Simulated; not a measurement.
For ZrO2 (P4₂/nmc, No. 137; high-temperature phase), r²SCAN (PAW) gives:

- lattice constant a = 3.601 Å
- c axis length = 5.227 Å
- band gap at the measured cell = 4.56 eV

Task: What does PBE0 (PAW) give for the same quantities?

Result: 
- lattice constant a: 3.589 Å (decreases by 0.3 %)
- lattice parameter c: 5.201 Å (shrinks by 0.5 %)
- band gap at the measured cell: 6.43 eV (rises by 1.87 eV)

Changes are worked out from the printed values.

Unless a cell is named, each level is at its own relaxed cell (r²SCAN 11.30, PBE0 11.16 Å³/atom).

Levels without +SOC have no spin–orbit coupling; where heavier elements are present it shifts gaps, mostly down, and can invert bands. Density-functional gaps are differences of (generalised) Kohn–Sham levels.

The program's density-functional and Hartree–Fock values are scalar-relativistic unless marked +SOC, with PAW data made under PBE.
